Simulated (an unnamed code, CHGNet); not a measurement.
**How well does each level of theory give the enthalpy of formation of antifluorite Na₂S?**

Reference value: -1.26 eV/atom (measured, 298 K, no zero-point or thermal correction; as tabulated in Zhang et al. (2018), doi:10.1038/s41524-018-0065-z).

| level (code) | value (eV/atom) |
|---|---|
| CHGNet-r²SCAN (CHGNet) | -1.262 |
| LDA (unnamed code) | -1.122 |
| PBE (unnamed code) | -1.084 |
| PBEsol (unnamed code) | [?] |

### Question
Some entries are withheld; supply them.

### Answer

- PBEsol (unnamed code), value (eV/atom): -1.072

Differences against the reference: CHGNet-r²SCAN -0.002 eV/atom, LDA +0.138 eV/atom, PBE +0.176 eV/atom, PBEsol +0.188 eV/atom.

Of these levels CHGNet-r²SCAN (-0.002 eV/atom) comes nearest. Farthest off: PBEsol (+0.188 eV/atom). Within 0.2 eV/atom: CHGNet-r²SCAN, LDA, PBE, PBEsol.

The reference has no zero-point or thermal correction, while the calculations are for a static lattice, so the differences are not the levels' errors alone.  Each level is taken at its own relaxed cell. The unnamed code's density-functional and Hartree–Fock values are scalar-relativistic unless marked +SOC, with PAW data made under PBE.

Machine-learned potentials (CHGNet-r²SCAN) are trained on DFT data, which may include these solids.

Differences are worked out from the printed values.
